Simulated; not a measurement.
Take GaN in the wurtzite structure (space group P6_3mc, No. 186; a = 3.183 Å, c = 5.184 Å) as the base. Axes: x lies along a and z along c of the hexagonal cell.

Level of theory: r2SCAN, spin-orbit coupling left out.

For the base:

| Item | Value |
|---|---|
| Band gap | 2.35 eV |
| Shortest interatomic distance | 1.946 Å |

It is then changed as follows: a free-standing slab of 4 layers (16 atoms, 4 a layer) is cut normal to the y axis, with 15 Å of vacuum, the in-plane cell held at bulk and the atoms relaxed. Each layer is a pair of atomic planes, with one Ga and one N in each plane.

**Question.** What does the calculation give for the gap character after the change?

**Answer.** The gap character amounts to direct at Γ.

**Question.** Predict the new band gap.

**Answer.** The band gap shrinks by 0.38 eV (2.35 eV → 1.97 eV).

**Question.** What does the calculation give for the change of the spacing d23 (between the second and third atomic planes, counted from the surface) from its bulk value of 1.838 Å after the change?

**Answer.** The change of the spacing d23 from its bulk value of 1.838 Å is +4.5 %.

**Question.** What does the calculation give for the shortest interatomic distance after the change?

**Answer.** The shortest interatomic distance decreases by 0.1362 Å (1.946 Å → 1.809 Å).

**Question.** How does this affect the excess energy per area of both faces?

**Answer.** The excess energy per area of both faces (slab less bulk energy over the cell's area: twice a surface energy) comes out as 3.72 J/m².

The excess energy carries the mismatch between the slab's and the bulk's meshes. Whether these cells are dynamically stable was not tested. k-point labels follow each cell's own Brillouin zone.
